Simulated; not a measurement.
The parent structure is Ti$_{2}$GeC (space group P6_3/mmc, No. 194; a cell from a computed database, its experimental status unchecked).

```
CELL_PARAMETERS angstrom
      3.05328     0.00000     0.00000
     -1.52664     2.64422     0.00000
      0.00000     0.00000    12.88726
ATOMIC_POSITIONS crystal
  Ti 0.66667 0.33333 0.58916
  Ti 0.33333 0.66667 0.41084
  Ti 0.33333 0.66667 0.08916
  Ti 0.66667 0.33333 0.91084
  Ge 0.66667 0.33333 0.25000
  Ge 0.33333 0.66667 0.75000
  C  0.00000 0.00000 0.50000
  C  0.00000 0.00000 0.00000
```

Calculations: DFT with PBEsol, PAW potentials and a 420 eV plane-wave cutoff, no spin-orbit coupling.

Before the change:

```
Item                            Result
-----------------------------  -------
c/a ratio                        4.221
Shortest interatomic distance  2.104 Å
```

Modification: Pb takes the place of C on all its sites, then cell and atoms are relaxed.

Q: What does the calculation give for the c/a ratio and shortest interatomic distance after the change?

A: The c/a ratio goes up by 0.020 to 4.241; the shortest interatomic distance increases by 0.443 Å (2.104 Å → 2.547 Å).

No phonon test of stability was made. As relaxed here, Ti2PbGe is a hypothetical phase, not in the database extracts checked. All final runs are without spin polarisation.
